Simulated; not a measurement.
## ZrB2, response to strain

Consider ZrB₂ (space group P6/mmm, No. 191; a = 3.1714 Å, c = 3.5418 Å; relaxed with 0.1 eV smearing). Axes: x lies along a and z along c of the hexagonal cell.

Strains are applied to the cell and any free atomic positions relax.

Method: PBE, no SOC.

Notes on the quantities. energy relative to the base: free energy F.

```csv
uniaxial strain ε_xx (%),energy relative to the base (meV/atom)
-3,17.3
-2.5,11.9
-2,7.5
-1.5,?
-1,1.8
-0.5,0.5
0,0.0
```

Task: Fit ΔE = Aε² + Bε³ (ε in %) to the rows shown and predict the withheld row.

Result: Least squares on the printed values gives A = 1.79 and B = -0.046 meV/atom (largest residual 0.0 meV/atom); this predicts 4.2 meV/atom, and the run gives 4.2 meV/atom, in agreement.

Stability against distortions was not tested. All final runs are without spin polarisation.
